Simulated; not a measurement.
## Na: energy against volume

Na (bcc, Im-3m, 36.346 Å³/atom at rest, cube axes along x, y and z) under an equal strain ε along all three axes. PBEsol in a plane-wave DFT program (PAW, default set), 420 eV, 22×22×22 Γ-centred mesh, Fermi-Dirac smearing 0.10 eV; ions are relaxed within the symmetry of each cell.

Here V stands for volume and E for E less E0.

```csv
volume (Å³/atom),E less E0 (meV/atom),pressure (GPa)
33.172,?,?
34.209,3.10,0.53
34.735,1.67,0.39
35.267,0.68,0.25
35.804,0.13,0.12
36.346,0.00,0.00
36.894,0.27,-0.11
37.448,0.92,-0.22
38.007,1.94,-0.32
38.571,3.31,-0.42
```

Fit E of the 9 rows that show it with the third-order Birch-Murnaghan form, a cubic in V^(-2/3). With u = V^(-2/3) - 0.0912, the rows have u = 0.0036942, 0.0027338, 0.0017867, 0.0008546, -0.0000628, -0.0009675, -0.0018597, -0.0027378, -0.0036023. Least squares gives E = -0.004 - 47.0·u + 241309·u² - 283706·u³. Residuals (row less fit): -0.001, 0.005, -0.001, -0.002, 0.000, 0.002, 0.000, 0.001, 0.000; standard error 0.003 (degrees of freedom: 5). Its minimum lies at u = 0.0000974, so V0 = (0.0912974)^(-3/2) = 36.25. There d²E/du² = 482500 and d³E/du³ = -1702000, so B0 = (4/9) × 36.25^(-7/3) × 482500 × 0.160218 = 7.90 GPa (the last factor turns the table's units into GPa).

**Question.** Predict the withheld E at V = 33.172 from the fit, and compare with the calculation.

**Answer.** u = 0.0056617, so E = -0.004 - 47.0 × 0.0056617 + 241309 × 0.0056617² - 283706 × 0.0056617³ = 7.414 meV/atom. The calculation gives 7.39 meV/atom, 0.024 meV/atom below the prediction (0.3 % of the range of E in the table). The row lies outside the fitted rows, so this is an extrapolation. The fitted rows scatter only by rounding.

In a metal these values are sensitive to mesh and smearing; energies are taken to zero smearing, stresses follow the free energy. Other structures, which can take over under pressure, weren't tried. Rows are the converged runs of the series near zero and its far end; series whose fitted rows scatter by over a few per cent of the range, as at a crossing or softening among them, aren't shown in this form.
